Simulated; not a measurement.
Take Ge in the diamond structure (space group Fd-3m, No. 227; a = 5.762 Å) as the base. Axes: x, y, z lie along the cube axes.

All numbers come from PBE, no spin-orbit coupling.

Before the change:

- Shortest interatomic distance: 2.495 Å

It is then changed as follows: uniaxial strain ε_zz = +2.00 %, all other strain components held at zero; the atoms relax in the strained cell.

Task: What happens to the shortest interatomic distance and energy relative to the base?

Result: The shortest interatomic distance goes up by 0.017 Å (2.495 Å → 2.512 Å); the energy goes up by 3.0 meV/atom.

No phonon test of stability was made.
